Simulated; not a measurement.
# KMgF3 with two functionals, pressure −1 GPa

Base system: KMgF₃ in the cubic perovskite structure (space group Pm-3m, No. 221; a = 4.054 Å).

(Cell as relaxed with PBE.)

Levels (PAW): PBE (420 eV, spin-orbit coupling left out); PBEsol (420 eV, spin-orbit coupling left out).

Each level relaxes its own structure.

```json
[
 {"base": "volume per atom", "PBE": "13.33 Å³", "PBEsol": "12.72 Å³"},
 {"base": "lattice parameter a", "PBE": "4.054 Å", "PBEsol": "3.991 Å"},
 {"base": "band gap", "PBE": "6.96 eV", "PBEsol": "7.12 eV"}
]
```

One thing is altered: hydrostatic tension (pressure −1 GPa).

| quantity | PBE | PBEsol |
|---|---|---|
| shift of the gap caused by the change | -0.11 eV | ___ |
| electron mass | 0.52 mₑ (at Γ) | ___ |
| band gap | 6.85 eV | ___ |
| lattice parameter a | 4.075 Å | ___ |

Question: Predict the PBEsol column.

Answer: 
- shift of the gap caused by the change, PBEsol: -0.10 eV
- electron mass, PBEsol: 0.51 mₑ (at Γ)
- band gap, PBEsol: 7.01 eV
- lattice parameter a, PBEsol: 4.010 Å

PBE's band gap lies 0.16 eV below PBEsol's; PBE's lattice parameter a lies 0.065 Å above PBEsol's (1.6 %). Neither level is exact; PBEsol is the comparison here, not a measurement.

Load acts through the strain it causes; cell and atoms are relaxed under it. Effective masses come from finite differences of ±0.01 Å⁻¹. No phonon test of stability was made.
